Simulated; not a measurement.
**PbSe, alloy series**

Base system: PbSe in the rock salt structure (space group Fm-3m, No. 225; a = 6.1016 Å).

The other end (x = 1) is PbS in the rock salt structure (space group Fm-3m, No. 225): 25.71 Å³/atom, gap 0.19 eV.

S replaces a fraction x of Se; each row is one arrangement (x, atoms in the cell, starting space group or random), fully relaxed.

Levels (PAW): PBEsol (420 eV, scalar-relativistic without spin-orbit coupling); r2SCAN (500 eV, no SOC).

Band gaps by level, all at the geometries relaxed with PBEsol:

```csv
case,PBEsol,r2SCAN
base,0.17 eV,0.54 eV
"x(S) = 0.5, 8 atoms, I4_1/amd",0.16 eV,?
"x(S) = 0.75, 8 atoms, Cmmm",0.12 eV,?
```

### Question
Some entries are withheld; estimate them.

### Answer

- x(S) = 0.5, 8 atoms, I4_1/amd, r2SCAN: 0.53 eV
- x(S) = 0.75, 8 atoms, Cmmm, r2SCAN: 0.47 eV

Single points use the geometry relaxed with PBEsol. Each cell is one ordered arrangement of few atoms, which overstates ordering effects compared with a random alloy. Spin-orbit coupling, missing from the scalar runs, can matter with Pb. Stability against distortions was not tested. A zero or small gap of Pb2SeS, PbSe, PbS and Pb4SeS3 can be the functional's error rather than a property of the material.
